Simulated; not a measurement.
CH3 on the 1x1 (0001) surface of hcp Ti, one in a 2x2 cell, energies for each (29.9 Å²). Energies are against CH4(g) − ½ H2(g), without zero-point or thermal terms; each row is named by its start.

Computed with PBE (plane waves to 420 eV, PAW).

Model: slab of 16 Ti atoms, 6.8 Å thick at the start under the adsorbate (thin: gaps and levels are the slab's own), 6x6x1 mesh, Fermi-Dirac 0.1 eV, dipole correction, 8 atoms held, the rest relaxed; each run with such symmetry as its start has; spin only in the run from the top site (its moment sits largely on the held Ti layer at the slab's bare underside, so it is no sign of a radical CH3), the others without spin, no spin-orbit, no U, no dispersion correction.

A negative adsorption energy means that the adsorbate is more stable on the surface than in its reference. Starts that drift may end in the same place. Heights count from the host atoms within 0.3 Å of the top one.

```csv
starting site,E_ads (eV),height (Å),nearest host atom (Å),bonded to,Δ work function (eV),lateral drift (Å),moment (μB)
top Ti,0.71,2.10,Ti 2.10,Ti,0.00,0.0,1.1
hollow Ti-Ti-Ti,-0.28,1.69,Ti 2.38,3 Ti,-0.76,0.0,–
hollow Ti-Ti-Ti over Ti at depth 2.2 Å,-0.27,1.76,Ti 2.37,3 Ti,-0.85,0.0,–
bridge Ti-Ti (span 2.9 Å),-0.28,1.69,Ti 2.38,3 Ti,-0.76,0.8,–
```
